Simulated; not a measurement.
## KTaO3, alloy series

Start from KTaO3 in the cubic perovskite structure (space group Pm-3m, No. 221; a = 3.9893 Å).

The other end (x = 1) is KLuO$_{3}$ in the cubic perovskite structure (space group Pm-3m, No. 221; ferromagnetic; a model cell, its experimental status unchecked): 15.90 Å³/atom, gap zero; this end may not be an ambient phase.

Lu replaces a fraction x of Ta; each row is one arrangement (x, atoms in the cell, starting space group or random), fully relaxed.

Computed with r2SCAN, spin-orbit coupling left out, earlier PAW set.

Notes on the quantities. mixing energy: to 0.01 eV only: unlike meshes or grids; against an end that may be hypothetical.

| case | mixing energy | largest site moment | volume per atom |
|---|---|---|---|
| base | – | 0.00 μB | 12.70 Å³ |
| x(Lu) = 0.5, 10 atoms, Fm-3m | -0.04 eV/atom | 0.32 μB | 14.51 Å³ |
| x(Lu) = 0.5, 10 atoms, P4/mmm (arrangement B) | -0.01 eV/atom | 0.43 μB | 14.33 Å³ |
| x(Lu) = 0.5, 10 atoms, P4/mmm (arrangement A) | +0.02 eV/atom | 0.52 μB | 14.18 Å³ |

Other magnetic orders, which the real material may have, were not ruled out. Each cell is one ordered arrangement of few atoms, which overstates ordering effects compared with a random alloy. Spin-orbit coupling, missing from the scalar runs, can matter with Ta. No phonon test of stability was made. No Hubbard U is applied, and correlation can decide whether such a compound is a metal.
